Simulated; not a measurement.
Nb under a change: Nb interstitial (started 1.74 Å from the nearest host atom), start without symmetry

Consider a 12-atom supercell of Nb in the bcc (W type) structure (space group Im-3m, No. 229; a = 3.303 Å) at its relaxed geometry.

Modification: a neutral Nb interstitial (started 1.74 Å from the nearest host atom), start without symmetry (P1), atoms relaxed at fixed cell.

All numbers come from an electronic-structure code, r2SCAN, PAW, cutoff 500 eV, without spin-orbit coupling. Γ-centred 7×7×5 mesh, Fermi–Dirac width 0.05 eV.

```tsv
quantity	base	changed	shift
pressure	0.3 GPa	22.5 GPa	+22.2 GPa
largest displacement of a host atom from its site in the perfect cell	–	1.02 Å	–
final site of the added atom	–	14 Nb at 2.42–3.60 Å	–
```

Cost of the whole job for the changed cell (relaxation, final SCF and bands): roughly 90 core-minutes.

The cell is small, so the values are those of an ordered compound at a high defect concentration; dilute-limit values will differ. The defect cell started without symmetry and relaxed to space group Cm. This is the result of one starting site, so another arrangement may be lower in energy. The final runs are not spin-polarised. The defect cell is not spin-polarised.
